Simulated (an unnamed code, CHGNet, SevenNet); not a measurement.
Ladder of methods for the formation enthalpy of CsCl-type TiCo

Reference value: -0.428 ± 0.009 eV/atom (measured, 298 K, copied from a table, unchecked, no zero-point or thermal correction; as tabulated in Wang et al. (2021), doi:10.1038/s41598-021-94550-5).

```
level (code)         value (eV/atom)  difference (eV/atom)
-------------------  ---------------  --------------------
CHGNet 0.3.0                  -0.464                -0.036
CHGNet-r²SCAN                 -0.409                +0.019
SevenNet-l3i5                 -0.437                -0.009
LDA (unnamed code)                  -0.450                -0.022
PBE (unnamed code)                  -0.381                +0.047
PBEsol (unnamed code)               -0.406                +0.022
PBE-D3(BJ) (unnamed code)           -0.418                +0.010
PBE-D4 (unnamed code)               -0.376                +0.052
rVV10 (unnamed code)                -0.395                +0.033
r²SCAN (unnamed code)               -0.271                +0.157
HSE06 (unnamed code)                -0.097                +0.331
PBE0 (unnamed code)                 -0.035                +0.393
```

Once the reference is moved by up to 0.100 eV/atom (a margin picked here for doubts on the reference and the settings, and for temperature and zero-point motion) and values within 0.010 eV/atom count as equal, the nearest can be SevenNet-l3i5 (-0.009 eV/atom), PBE-D3(BJ) (+0.010 eV/atom), CHGNet-r²SCAN (+0.019 eV/atom), PBEsol (+0.022 eV/atom), LDA (-0.022 eV/atom), rVV10 (+0.033 eV/atom), CHGNet 0.3.0 (-0.036 eV/atom), PBE (+0.047 eV/atom), PBE-D4 (+0.052 eV/atom) or r²SCAN (+0.157 eV/atom). Farthest off in the whole table: PBE0 (+0.393 eV/atom).

The measured value isn't corrected to a static lattice, so vibrations enter the comparison.  HSE06: exact exchange on metals is sensitive to the k mesh and can open a false gap. PBE0: the run has no spin polarisation, so it can have missed a magnetic state. Its reference, ferromagnetic hcp Co, relaxed to a cell stretched far along c (a = 2.483 Å, c = 4.425 Å) with 2.21 μB per atom, unlike real cobalt, so PBE0's formation enthalpy rests on an unusual state of Co. Each level is taken at its own relaxed cell, except that HSE06's energy of hcp Co, one of the two reference elements, comes from a run at a fixed cell. The unnamed code's density-functional and Hartree–Fock values are scalar-relativistic unless marked +SOC, with PAW data made under PBE.

Machine-learned potentials (CHGNet 0.3.0, CHGNet-r²SCAN, SevenNet-l3i5) are trained on DFT data: a solid inside that data is no test of them.

Differences are worked out from the printed values.

The unnamed code is a first-principles code.
